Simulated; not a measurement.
Consider this model of amorphous Si30B6O69. The frame is taken from the quench, at a set temperature of 300 K (mean kinetic temperature of the stretch 335 K), run with the CHGNet potential and a short-range wall. O atoms were pushed apart under 1.9 Å during the dynamics, to hinder bonds among them. The volume is set by the preparation, not predicted. It is a model cell: composition and starting density were chosen by hand, and all elements were melted together. The stretch lasted under a few ps.

```yaml
crystal:
  lattice:
    - [11.40395, 0.00000, 0.00000]
    - [0.00000, 11.40395, 0.00000]
    - [0.00000, 0.00000, 11.40395]
  atoms:
    - { symbol: Si, position: [0.85771, 0.36923, 0.55116] }
    - { symbol: Si, position: [0.49372, 0.17864, 0.22968] }
    - { symbol: Si, position: [0.53502, 0.72229, 0.39021] }
    - { symbol: Si, position: [0.66888, 0.51017, 0.10988] }
    - { symbol: Si, position: [0.00994, 0.69678, 0.00054] }
    - { symbol: Si, position: [0.09001, 0.28732, 0.11609] }
    - { symbol: Si, position: [0.78501, 0.61083, 0.62007] }
    - { symbol: Si, position: [0.71930, 0.30863, 0.23677] }
    - { symbol: Si, position: [0.29142, 0.02413, 0.84875] }
    - { symbol: Si, position: [0.72736, 0.08094, 0.94903] }
    - { symbol: Si, position: [0.54933, 0.93721, 0.82456] }
    - { symbol: Si, position: [0.85541, 0.54293, 0.85325] }
    - { symbol: Si, position: [0.34573, 0.82714, 0.51339] }
    - { symbol: Si, position: [0.61760, 0.29961, 0.63501] }
    - { symbol: Si, position: [0.48183, 0.06482, 0.60155] }
    - { symbol: Si, position: [0.95866, 0.27117, 0.31901] }
    - { symbol: Si, position: [0.05232, 0.06718, 0.24483] }
    - { symbol: Si, position: [0.36797, 0.60585, 0.90164] }
    - { symbol: Si, position: [0.06304, 0.86258, 0.80489] }
    - { symbol: Si, position: [0.70010, 0.34949, 0.88792] }
    - { symbol: Si, position: [0.43366, 0.54467, 0.24659] }
    - { symbol: Si, position: [0.26195, 0.89237, 0.24772] }
    - { symbol: Si, position: [0.19615, 0.65927, 0.68277] }
    - { symbol: Si, position: [0.11983, 0.39218, 0.67180] }
    - { symbol: Si, position: [0.62482, 0.66893, 0.81575] }
    - { symbol: Si, position: [0.81648, 0.73001, 0.17640] }
    - { symbol: Si, position: [0.61266, 0.99129, 0.36359] }
    - { symbol: Si, position: [0.80301, 0.98934, 0.19076] }
    - { symbol: Si, position: [0.98213, 0.30211, 0.86374] }
    - { symbol: Si, position: [0.52119, 0.36024, 0.40532] }
    - { symbol: B, position: [0.76505, 0.68921, 0.41439] }
    - { symbol: B, position: [0.33832, 0.06881, 0.09835] }
    - { symbol: B, position: [0.24995, 0.71462, 0.06694] }
    - { symbol: B, position: [0.92666, 0.05412, 0.80275] }
    - { symbol: B, position: [0.29191, 0.20413, 0.66290] }
    - { symbol: B, position: [0.28432, 0.44789, 0.07673] }
    - { symbol: O, position: [0.35208, 0.70895, 0.00353] }
    - { symbol: O, position: [0.56888, 0.05966, 0.47700] }
    - { symbol: O, position: [0.65714, 0.36521, 0.35725] }
    - { symbol: O, position: [0.40509, 0.94378, 0.83711] }
    - { symbol: O, position: [0.45565, 0.67738, 0.27639] }
    - { symbol: O, position: [0.28650, 0.07136, 0.98798] }
    - { symbol: O, position: [0.81709, 0.71688, 0.52157] }
    - { symbol: O, position: [0.21336, 0.34977, 0.07512] }
    - { symbol: O, position: [0.83268, 0.72708, 0.32240] }
    - { symbol: O, position: [0.08932, 0.74151, 0.73350] }
    - { symbol: O, position: [0.94933, 0.98739, 0.19834] }
    - { symbol: O, position: [0.24240, 0.77747, 0.16982] }
    - { symbol: O, position: [0.90983, 0.35676, 0.41853] }
    - { symbol: O, position: [0.04488, 0.35100, 0.23838] }
    - { symbol: O, position: [0.98097, 0.96482, 0.73611] }
    - { symbol: O, position: [0.10868, 0.14944, 0.14139] }
    - { symbol: O, position: [0.39390, 0.17469, 0.12816] }
    - { symbol: O, position: [0.29757, 0.86364, 0.38146] }
    - { symbol: O, position: [0.95959, 0.57552, 0.93877] }
    - { symbol: O, position: [0.98303, 0.36563, 0.62575] }
    - { symbol: O, position: [0.62624, 0.35521, 0.76945] }
    - { symbol: O, position: [0.76217, 0.07378, 0.08625] }
    - { symbol: O, position: [0.31026, 0.50612, 0.18054] }
    - { symbol: O, position: [0.72618, 0.64287, 0.11888] }
    - { symbol: O, position: [0.27663, 0.13863, 0.76360] }
    - { symbol: O, position: [0.43569, 0.46799, 0.36789] }
    - { symbol: O, position: [0.94997, 0.70135, 0.12968] }
    - { symbol: O, position: [0.53477, 0.37121, 0.54780] }
    - { symbol: O, position: [0.84795, 0.38942, 0.84975] }
    - { symbol: O, position: [0.82934, 0.02671, 0.86032] }
    - { symbol: O, position: [0.60645, 0.24992, 0.16801] }
    - { symbol: O, position: [0.73645, 0.61479, 0.88085] }
    - { symbol: O, position: [0.23256, 0.30970, 0.64078] }
    - { symbol: O, position: [0.56981, 0.97130, 0.69063] }
    - { symbol: O, position: [0.08183, 0.38051, 0.81133] }
    - { symbol: O, position: [0.18245, 0.94282, 0.81924] }
    - { symbol: O, position: [0.30462, 0.62736, 0.77376] }
    - { symbol: O, position: [0.96649, 0.17136, 0.80167] }
    - { symbol: O, position: [0.87742, 0.58096, 0.72156] }
    - { symbol: O, position: [0.38142, 0.94759, 0.58255] }
    - { symbol: O, position: [0.36823, 0.16256, 0.58457] }
    - { symbol: O, position: [0.14833, 0.53449, 0.64359] }
    - { symbol: O, position: [0.60121, 0.02081, 0.92493] }
    - { symbol: O, position: [0.34635, 0.97669, 0.16993] }
    - { symbol: O, position: [0.55615, 0.17444, 0.67092] }
    - { symbol: O, position: [0.50793, 0.59998, 0.86371] }
    - { symbol: O, position: [0.75116, 0.00714, 0.32171] }
    - { symbol: O, position: [0.15302, 0.67443, 0.00318] }
    - { symbol: O, position: [0.45748, 0.73737, 0.50443] }
    - { symbol: O, position: [0.74998, 0.28310, 0.58613] }
    - { symbol: O, position: [0.65951, 0.43555, 0.98660] }
    - { symbol: O, position: [0.76888, 0.86027, 0.14492] }
    - { symbol: O, position: [0.83877, 0.23362, 0.25303] }
    - { symbol: O, position: [0.54118, 0.04914, 0.25688] }
    - { symbol: O, position: [0.76162, 0.43013, 0.18219] }
    - { symbol: O, position: [0.71991, 0.21725, 0.91853] }
    - { symbol: O, position: [0.45382, 0.24783, 0.34682] }
    - { symbol: O, position: [0.99903, 0.29534, 0.00581] }
    - { symbol: O, position: [0.01059, 0.14391, 0.35700] }
    - { symbol: O, position: [0.24849, 0.74801, 0.58101] }
    - { symbol: O, position: [0.60533, 0.80334, 0.84762] }
    - { symbol: O, position: [0.33417, 0.48255, 0.96688] }
    - { symbol: O, position: [0.65156, 0.64085, 0.40815] }
    - { symbol: O, position: [0.99081, 0.81532, 0.92263] }
    - { symbol: O, position: [0.58808, 0.84914, 0.35294] }
    - { symbol: O, position: [0.53500, 0.49798, 0.15385] }
    - { symbol: O, position: [0.14993, 0.97120, 0.26888] }
    - { symbol: O, position: [0.65790, 0.64402, 0.67269] }
    - { symbol: O, position: [0.78829, 0.49239, 0.54452] }
```

These are PBE, scalar-relativistic without spin-orbit coupling (plane waves to 420 eV, PAW) values and carry that method's errors. Sampling: the zone centre alone; Fermi-Dirac width 0.02 eV; no spin polarisation.

**Question.** What static pressure (without the ions' kinetic part) does the frame have on this sampling and cutoff?

**Answer.** 1.82 GPa

**Question.** Give the forces on the atoms.

**Answer.** 
```tsv
atom	Fx	Fy	Fz
Si1	1.03	0.28	-1.14
Si2	0.68	0.17	-0.94
Si3	0.94	0.98	-0.99
Si4	0.13	0.27	0.35
Si5	1.03	-0.20	0.46
Si6	1.74	1.25	-0.65
Si7	-0.53	1.75	-2.11
Si8	-1.71	0.06	1.44
Si9	0.07	1.44	1.52
Si10	0.32	-0.85	-0.11
Si11	-1.08	-1.38	-1.63
Si12	0.08	0.80	-0.38
Si13	-0.17	1.55	0.61
Si14	-1.26	-2.78	2.11
Si15	1.31	-1.45	-0.34
Si16	-0.90	0.85	1.24
Si17	1.21	-1.33	-0.24
Si18	0.97	-0.02	-0.67
Si19	0.24	1.35	-0.91
Si20	-0.25	-0.95	-1.49
Si21	-0.49	-2.59	-1.00
Si22	0.61	0.27	0.57
Si23	1.63	1.95	0.03
Si24	-0.36	1.28	-0.27
Si25	-2.16	-0.14	-1.75
Si26	1.28	1.33	2.09
Si27	-0.01	-1.10	-0.18
Si28	1.77	-0.61	0.54
Si29	-1.10	-2.22	1.15
Si30	0.26	0.18	0.35
B31	0.47	1.20	0.07
B32	0.19	1.56	-2.04
B33	-0.33	1.55	-0.39
B34	0.81	0.00	-1.31
B35	0.42	-1.08	0.13
B36	0.49	-0.17	-1.19
O37	0.36	-0.36	0.00
O38	-0.39	-0.17	1.01
O39	-0.20	-1.00	0.05
O40	1.08	-0.57	0.46
O41	0.32	1.37	0.74
O42	0.03	-0.64	-0.53
O43	-0.38	-1.63	1.09
O44	-0.47	0.51	0.22
O45	-0.76	-0.90	-1.35
O46	-0.13	0.03	0.41
O47	-2.75	-0.15	-0.72
O48	-0.61	-1.56	-0.85
O49	0.19	-0.26	0.76
O50	0.05	-0.47	-0.94
O51	-0.03	0.06	1.35
O52	-0.24	0.21	0.22
O53	-0.18	-0.49	0.35
O54	0.88	-0.75	0.32
O55	0.24	0.11	0.38
O56	-0.18	-0.36	-0.50
O57	0.25	1.58	-0.30
O58	-0.14	0.46	-0.66
O59	-0.01	0.32	-0.34
O60	-1.98	-2.19	-0.97
O61	-0.40	0.43	0.93
O62	0.36	0.78	-0.26
O63	-0.14	0.43	-0.54
O64	-0.52	0.47	-0.76
O65	-0.08	0.64	0.66
O66	-1.73	-0.36	1.51
O67	0.72	-0.12	0.37
O68	1.20	-0.73	1.43
O69	-1.30	0.55	0.05
O70	-0.13	-0.03	-0.35
O71	1.46	0.70	-0.05
O72	-1.77	-1.94	0.55
O73	-0.62	0.34	0.83
O74	0.25	1.07	0.45
O75	1.59	0.42	-0.25
O76	0.01	-0.42	-0.72
O77	0.03	0.13	-0.99
O78	-0.84	-2.63	-0.54
O79	0.90	0.48	0.80
O80	0.03	-0.91	0.41
O81	1.03	1.58	-0.43
O82	0.06	0.05	-0.04
O83	-0.35	0.42	0.54
O84	-0.64	-0.12	1.07
O85	-0.25	-0.41	0.40
O86	1.49	-0.72	0.17
O87	0.06	0.67	0.22
O88	-0.01	-1.08	-0.57
O89	-1.15	-0.58	-0.98
O90	-0.34	0.14	-0.71
O91	0.72	1.03	-1.17
O92	0.28	0.14	0.56
O93	0.00	0.04	0.33
O94	-0.72	0.14	-0.68
O95	0.75	0.63	0.42
O96	-0.54	-0.78	0.27
O97	-0.17	1.41	0.07
O98	-0.80	-0.42	1.01
O99	0.59	-0.03	-0.27
O100	0.15	0.31	-0.10
O101	0.05	0.79	0.22
O102	0.00	0.73	0.44
O103	-0.73	0.27	0.69
O104	-0.86	0.21	1.87
O105	0.07	-0.11	-0.01
```
(forces in eV/Å)
